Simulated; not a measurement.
Consider the energy of one form of SiO2 over another. The value is E(A) − E(B), in meV per atom.

A: SiO2 (Pbcn), 12 atoms in the cell, k-point mesh 8×8×8 on the run's own vectors.
```yaml
crystal:
  lattice:
    - [-4.11468, 0.00000, 0.00000]
    - [0.00000, 0.00000, -4.52620]
    - [0.00000, -5.08160, 0.00000]
  atoms:
    - { symbol: Si, position: [0.50000, 0.25000, 0.65192] }
    - { symbol: Si, position: [0.50000, 0.75000, 0.34808] }
    - { symbol: Si, position: [0.00000, 0.75000, 0.84808] }
    - { symbol: Si, position: [0.00000, 0.25000, 0.15192] }
    - { symbol: O, position: [0.73092, 0.42011, 0.38239] }
    - { symbol: O, position: [0.26908, 0.57989, 0.61761] }
    - { symbol: O, position: [0.76908, 0.92011, 0.11761] }
    - { symbol: O, position: [0.23092, 0.07989, 0.88239] }
    - { symbol: O, position: [0.23092, 0.57989, 0.11761] }
    - { symbol: O, position: [0.76908, 0.42011, 0.88239] }
    - { symbol: O, position: [0.26908, 0.07989, 0.38239] }
    - { symbol: O, position: [0.73092, 0.92011, 0.61761] }
```

B: SiO2 (rutile, P4₂/mnm), 6 atoms in the cell, k-point mesh 12×8×8 on the run's own vectors.
```
O2Si
1.0
    0.00000     0.00000     2.69052
    4.23602     0.00000     0.00000
    0.00000     4.23602     0.00000
Si O
2 4
Direct
  0.50000   0.50000   0.50000
  0.00000   0.00000   0.00000
  0.00000   0.69302   0.69302
  0.00000   0.30698   0.30698
  0.50000   0.80698   0.19302
  0.50000   0.19302   0.80698
```

Computed with an electronic-structure code (plane waves, PAW), the program's default PAW set, cutoff 420 eV. The structures are at rest with PBE; other levels are single points on them. HSE06 runs on coarser k-point meshes, mended by the PBE difference between the two meshes. Neutral cells; Fermi-Dirac smearing of at most 0.05 eV in the solids, energies taken to zero width. The lattices are those relaxed with PBE, so at other levels the solids can be strained, which adds to the spread. A dispersion term (D3(BJ), or D4 for r2SCAN) was computed beside these levels and is taken off wherever the name lacks it. No zero-point or thermal terms. The structures are the rest points that the relaxations reached, not proven lowest. No phonons were computed, so the higher form may be unstable once its symmetry is let go.

**Question.** Give the value at the level HSE06.

**Answer.** 59 meV/atom for A less B, so SiO2 (rutile, P4₂/mnm) (B) lies lower.

**Question.** What do the other levels give, and how wide is the spread?

**Answer.** 
| Level | value (meV/atom) | less HSE06 |
|---|---|---|
| PBE | 58 | -1 |

The levels shown span only 1 meV/atom, too little to tell them apart.

The program is an electronic-structure code.
